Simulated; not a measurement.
Defect migration in silicon: interstitial P, charge state -1. Method: PBE, PAW (plane waves to 420 eV).

216-site cell at the relaxed PBE lattice, one k-point at (0.250, 0.250, 0.250), smearing 0.01 eV, spin-restricted, no finite-size correction. No zero-point or tunnelling terms. The charge state is imposed; whether it is stable for some Fermi level was not computed. Sites that were not tried may lie lower.

Barriers: single points on a 2×2×2 k-point mesh shifted by half a step at the bands' geometries.

The step: P moves alone to another site; the atom moves 1.19 Å along (0.00, -0.15, -0.15) of the unit cell; the moving atom starts with neighbours 2 Si at 2.19, 2 Si at 2.58 Å and ends with Si at 2.18, Si at 2.19, Si at 2.58, Si at 2.62 Å.

**Question.** What is the computed migration barrier of this step (PBE, PAW)?

**Answer.** 0.085 eV, the same both ways. At the saddle the moving atom has neighbours Si at 2.15, Si at 2.20, Si at 2.62 Å. The program found a first-order saddle point.
